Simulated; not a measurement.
The starting structures come from a database of crystals and need not be the phases stable at ambient conditions.

 Where the default PAW files enter, the runs use the earlier of the program's two default sets.

Tunnelling through a barrier is set by its complex band structure: the current falls as exp(−2κd) with the smallest κ.

Consider the following.

```
CELL_PARAMETERS angstrom
      4.61443     0.00000     0.00000
      0.00000     4.61443     0.00000
      0.00000     0.00000     4.70860
ATOMIC_POSITIONS crystal
  Si 0.83758 0.66242 0.66242
  Si 0.66242 0.33758 0.16242
  Si 0.33758 0.83758 0.33758
  Si 0.16242 0.16242 0.83758
  Ru 0.12941 0.37059 0.37059
  Ru 0.37059 0.62941 0.87059
  Ru 0.62941 0.12941 0.62941
  Ru 0.87059 0.87059 0.12941
```

Space group of this cell: P2_12_12_1. The cell is strained (lengths across the current scaled by 0.98, ions clamped); by r2SCAN its mean pressure is 11.3 GPa.

Transport runs along the normal of the first two printed cell vectors.

The gap is the functional's own. No spin-orbit coupling. Mid-gap values are interpolated on the energy grid.

**Question.** Estimate the band gap and the smallest decay constant κ at mid-gap that r2SCAN returns for this system.

**Answer.** Gap 0.28 eV on a 8×8×6 mesh; κ = 0.106 1/Å, at the zone centre.
